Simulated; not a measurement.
Take GaAs in the rock salt structure (space group Fm-3m, No. 225; a = 5.329 Å; a hypothetical phase, not in the database extracts checked) as the base. Axes: x, y, z lie along the cube axes.

Computed with r2SCAN, no spin-orbit coupling.

Free-standing slabs (2 atom(s) a layer) normal to the z axis with 15 Å of vacuum; in-plane cell held at bulk, atoms relaxed with the starting symmetry kept.

One change was made to it. Results:

```
quantity                          base    after
-----------------------------  -------  -------
shortest interatomic distance  2.665 Å  2.546 Å
band gap                          zero     zero
```

Question: Name the change that was made.
A) 6 layers
B) 1 layer

Answer: A, 6 layers. For comparison, the shortest interatomic distance in the other runs: 1 layer gives 2.665 Å; 7 layers gives 2.504 Å.

Stability against distortions was not tested. The final runs are not spin-polarised.
